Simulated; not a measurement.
Step 2 of the relaxation of Sc on the Ti site in rock-salt TiN, charge 0: positions (Å) and forces (eV/Å). Computed with PBE, PAW (plane waves to 420 eV). 4×4×4 shifted k-points, no spin polarisation. The relaxation began from host sites. No random moves were made, so the site's symmetry is held.

```
64
Lattice="8.4938 0.0000 0.0000 0.0000 8.4938 0.0000 0.0000 0.0000 8.4938" Properties=species:S:1:pos:R:3:forces:R:3 pbc="T T T"
Sc     0.0000     0.0000     0.0000    0.0000    0.0000    0.0000
Ti     0.0000     2.1286     2.1286    0.0000    0.0887    0.0887
Ti     2.1286     0.0000     2.1286    0.0887    0.0000    0.0887
Ti     2.1286     2.1286     0.0000    0.0887    0.0887    0.0000
N      0.0000     0.0000     2.1472    0.0000    0.0000    0.2171
N      0.0000     2.1472     0.0000    0.0000    0.2171    0.0000
N      2.1472     0.0000     0.0000    0.2171    0.0000    0.0000
N      2.1252     2.1252     2.1252    0.0155    0.0155    0.0155
Ti     0.0000     0.0000     4.2469    0.0000    0.0000    0.0000
Ti     0.0000     2.1286     6.3652    0.0000    0.0887   -0.0887
Ti     2.1286     0.0000     6.3652    0.0887    0.0000   -0.0887
Ti     2.1229     2.1229     4.2469   -0.0059   -0.0059    0.0000
N      0.0000     0.0000     6.3467    0.0000    0.0000   -0.2171
N      0.0000     2.1226     4.2469    0.0000   -0.0102    0.0000
N      2.1226     0.0000     4.2469   -0.0102    0.0000    0.0000
N      2.1252     2.1252     6.3686    0.0155    0.0155   -0.0155
Ti     0.0000     4.2469     0.0000    0.0000    0.0000    0.0000
Ti     0.0000     6.3652     2.1286    0.0000   -0.0887    0.0887
Ti     2.1229     4.2469     2.1229   -0.0059    0.0000   -0.0059
Ti     2.1286     6.3652     0.0000    0.0887   -0.0887    0.0000
N      0.0000     4.2469     2.1226    0.0000    0.0000   -0.0102
N      0.0000     6.3467     0.0000    0.0000   -0.2171    0.0000
N      2.1226     4.2469     0.0000   -0.0102    0.0000    0.0000
N      2.1252     6.3686     2.1252    0.0155   -0.0155    0.0155
Ti     0.0000     4.2469     4.2469    0.0000    0.0000    0.0000
Ti     0.0000     6.3652     6.3652    0.0000   -0.0887   -0.0887
Ti     2.1229     4.2469     6.3709   -0.0059    0.0000    0.0059
Ti     2.1229     6.3709     4.2469   -0.0059    0.0059    0.0000
N      0.0000     4.2469     6.3712    0.0000    0.0000    0.0102
N      0.0000     6.3712     4.2469    0.0000    0.0102    0.0000
N      2.1229     4.2469     4.2469   -0.0014    0.0000    0.0000
N      2.1252     6.3686     6.3686    0.0155   -0.0155   -0.0155
Ti     4.2469     0.0000     0.0000    0.0000    0.0000    0.0000
Ti     4.2469     2.1229     2.1229    0.0000   -0.0059   -0.0059
Ti     6.3652     0.0000     2.1286   -0.0887    0.0000    0.0887
Ti     6.3652     2.1286     0.0000   -0.0887    0.0887    0.0000
N      4.2469     0.0000     2.1226    0.0000    0.0000   -0.0102
N      4.2469     2.1226     0.0000    0.0000   -0.0102    0.0000
N      6.3467     0.0000     0.0000   -0.2171    0.0000    0.0000
N      6.3686     2.1252     2.1252   -0.0155    0.0155    0.0155
Ti     4.2469     0.0000     4.2469    0.0000    0.0000    0.0000
Ti     4.2469     2.1229     6.3709    0.0000   -0.0059    0.0059
Ti     6.3652     0.0000     6.3652   -0.0887    0.0000   -0.0887
Ti     6.3709     2.1229     4.2469    0.0059   -0.0059    0.0000
N      4.2469     0.0000     6.3712    0.0000    0.0000    0.0102
N      4.2469     2.1229     4.2469    0.0000   -0.0014    0.0000
N      6.3712     0.0000     4.2469    0.0102    0.0000    0.0000
N      6.3686     2.1252     6.3686   -0.0155    0.0155   -0.0155
Ti     4.2469     4.2469     0.0000    0.0000    0.0000    0.0000
Ti     4.2469     6.3709     2.1229    0.0000    0.0059   -0.0059
Ti     6.3709     4.2469     2.1229    0.0059    0.0000   -0.0059
Ti     6.3652     6.3652     0.0000   -0.0887   -0.0887    0.0000
N      4.2469     4.2469     2.1229    0.0000    0.0000   -0.0014
N      4.2469     6.3712     0.0000    0.0000    0.0102    0.0000
N      6.3712     4.2469     0.0000    0.0102    0.0000    0.0000
N      6.3686     6.3686     2.1252   -0.0155   -0.0155    0.0155
Ti     4.2469     4.2469     4.2469    0.0000    0.0000    0.0000
Ti     4.2469     6.3709     6.3709    0.0000    0.0059    0.0059
Ti     6.3709     4.2469     6.3709    0.0059    0.0000    0.0059
Ti     6.3709     6.3709     4.2469    0.0059    0.0059    0.0000
N      4.2469     4.2469     6.3709    0.0000    0.0000    0.0014
N      4.2469     6.3709     4.2469    0.0000    0.0014    0.0000
N      6.3709     4.2469     4.2469    0.0014    0.0000    0.0000
N      6.3686     6.3686     6.3686   -0.0155   -0.0155   -0.0155
```

The cell's energy here lies 0.017 eV above the relaxed end, reached after 4 steps.
